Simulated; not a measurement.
Start of a relaxation of (ZnS)2/(ZnSe)8 wurtzite (10-10) superlattice on ZnS (ZnS and ZnSe held in this type, which need not be the stable form):

```xyz
40
Lattice="3.8452 0.0000 0.0000 0.0000 6.3057 0.0000 0.0000 0.0000 35.6397" Properties=species:S:1:pos:R:3 pbc="T T T"
Zn     0.0000     0.0000     0.0000
S      0.0000     2.3709     0.0000
Zn     1.9226     3.1528     1.1100
S      1.9226     5.5238     1.1100
Zn     1.9226     0.0000     3.3299
S      1.9226     2.3709     3.3299
Zn     0.0000     3.1528     4.4398
S      0.0000     5.5238     4.4398
Zn     0.0000     0.0000     6.7573
Se     0.0000     2.3709     6.7573
Zn     1.9226     3.1528     7.9648
Se     1.9226     5.5238     7.9648
Zn     1.9226     0.0000    10.3798
Se     1.9226     2.3709    10.3798
Zn     0.0000     3.1528    11.5873
Se     0.0000     5.5238    11.5873
Zn     0.0000     0.0000    14.0023
Se     0.0000     2.3709    14.0023
Zn     1.9226     3.1528    15.2098
Se     1.9226     5.5238    15.2098
Zn     1.9226     0.0000    17.6248
Se     1.9226     2.3709    17.6248
Zn     0.0000     3.1528    18.8323
Se     0.0000     5.5238    18.8323
Zn     0.0000     0.0000    21.2473
Se     0.0000     2.3709    21.2473
Zn     1.9226     3.1528    22.4548
Se     1.9226     5.5238    22.4548
Zn     1.9226     0.0000    24.8698
Se     1.9226     2.3709    24.8698
Zn     0.0000     3.1528    26.0773
Se     0.0000     5.5238    26.0773
Zn     0.0000     0.0000    28.4923
Se     0.0000     2.3709    28.4923
Zn     1.9226     3.1528    29.6998
Se     1.9226     5.5238    29.6998
Zn     1.9226     0.0000    32.1148
Se     1.9226     2.3709    32.1148
Zn     0.0000     3.1528    33.3223
Se     0.0000     5.5238    33.3223
```

Computed with PBE (plane waves to 420 eV, PAW). Scalar-relativistic, without spin–orbit coupling. Its k-point mesh 6×4×1, Fermi–Dirac width 0.01 eV.

Held fixed: cell quantities a, b, angles; free forces relaxed under 0.02 eV/Å.

Q: What does it relax into, and how much energy is released?

A: The energy falls by 0.485 eV, and the end has space group Pmc2_1, which the start had and the run cannot lower.

```xyz
40
Lattice="3.8452 0.0000 0.0000 0.0000 6.3057 0.0000 0.0000 0.0000 35.9272" Properties=species:S:1:pos:R:3 pbc="T T T"
Zn     0.0000     0.0623     0.0751
S      0.0000     2.4072    -0.0294
Zn     1.9226     3.2027     1.0837
S      1.9226     5.5607     1.1693
Zn     1.9226     0.0498     3.3920
S      1.9226     2.4079     3.3064
Zn     0.0000     3.2151     4.4006
S      0.0000     5.5601     4.5051
Zn     0.0000    -0.0545     6.7584
Se     0.0000     2.3790     6.7201
Zn     1.9226     3.1196     8.0112
Se     1.9226     5.5399     8.0839
Zn     1.9226    -0.0359    10.4486
Se     1.9226     2.3824    10.3593
Zn     0.0000     3.1209    11.6533
Se     0.0000     5.5381    11.7561
Zn     0.0000    -0.0344    14.1177
Se     0.0000     2.3833    14.0068
Zn     1.9226     3.1205    15.3047
Se     1.9226     5.5375    15.4216
Zn     1.9226    -0.0333    17.7813
Se     1.9226     2.3840    17.6613
Zn     0.0000     3.1204    18.9613
Se     0.0000     5.5373    19.0832
Zn     0.0000    -0.0325    21.4416
Se     0.0000     2.3845    21.3197
Zn     1.9226     3.1196    22.6216
Se     1.9226     5.5368    22.7416
Zn     1.9226    -0.0323    25.0982
Se     1.9226     2.3847    24.9813
Zn     0.0000     3.1185    26.2852
Se     0.0000     5.5361    26.3961
Zn     0.0000    -0.0319    28.7496
Se     0.0000     2.3852    28.6468
Zn     1.9226     3.1169    29.9543
Se     1.9226     5.5352    30.0436
Zn     1.9226    -0.0332    32.3917
Se     1.9226     2.3871    32.3190
Zn     0.0000     3.0984    33.6445
Se     0.0000     5.5318    33.6828
```
